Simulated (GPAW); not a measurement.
Convergence study of the SCF threshold for P (Cm, 4 atoms in the cell)

```
CELL_PARAMETERS angstrom
      1.64672    -5.21380     0.00000
      1.64672     5.21380     0.00000
      0.00000     0.00000     4.35810
ATOMIC_POSITIONS crystal
  P  0.10170 0.89830 0.93087
  P  0.39830 0.60170 0.41940
  P  0.60170 0.39830 0.58060
  P  0.89830 0.10170 0.08060
```

Level of theory: PBE, GPAW PAW datasets PBE (gpaw-data 1.0.1) (plane waves; GPAW).

Base settings: mode = pw; ecut = 550 eV; xc = PBE; kpts = 4 4 3; mesh shift (steps) = 0 0 0; occupations.name = fermi-dirac; occupations.width = 0.05 eV; nbands = -8; convergence.density = 1e-05 e/electron; convergence.bands = -6.

Moved along: convergence.density, convergence.eigenstates.

The mesh stays at the base's, so the ladder's end is converged at best in this setting alone.

Only quantities that move along the ladder and can be compared are tabulated.

The count of work is k-points × plane waves × bands × iterations; it is no time. Core times come from one kind of shared machine, to one figure; runs under 30 s give none.

The starting cell has typed, rounded lattice constants, without a prior relaxation at this level. Its lattice was rescaled by up to half a per cent. One atom was moved a little off its site on purpose. In the base run, with a pressure of about 3 GPa the cell is away from its equilibrium volume at this level.

Steps (convergence.energy): 0.005 eV/electron; 0.0005 eV/electron; 5e-05 eV/electron; 5e-06 eV/electron; 5e-07 eV/electron; 5e-08 eV/electron; 5e-09 eV/electron; 5e-10 eV/electron; 5e-12 eV/electron; 5e-14 eV/electron.

Question: What is the coarsest convergence.energy that holds the forces within 0.005 eV/Å of the last step, with all finer ones?

Answer: 5e-05 eV/electron, at 0.23 of the last step's count of work; the step before is off by 0.008 eV/Å.

| convergence.energy | largest difference of a force vector from the last step's (eV/Å) | count of work / last | core time / last (rough) |
|---|---|---|---|
| 0.005 eV/electron | 0.015 | 0.15 | – |
| 0.0005 eV/electron | 0.008 | 0.20 | – |
| 5e-05 eV/electron | 0.003 | 0.23 | – |
| 5e-06 eV/electron | 0.001 | 0.31 | 0.3 |
| 5e-07 eV/electron | 0.001 | 0.31 | 0.3 |
| 5e-08 eV/electron | 0.000 | 0.36 | 0.4 |
| 5e-09 eV/electron | 0.000 | 0.38 | 0.4 |
| 5e-10 eV/electron | 0.000 | 0.45 | 0.4 |
| 5e-12 eV/electron | 0.000 | 0.51 | 0.4 |
| 5e-14 eV/electron | 0.000 | 1.0 | 1 |
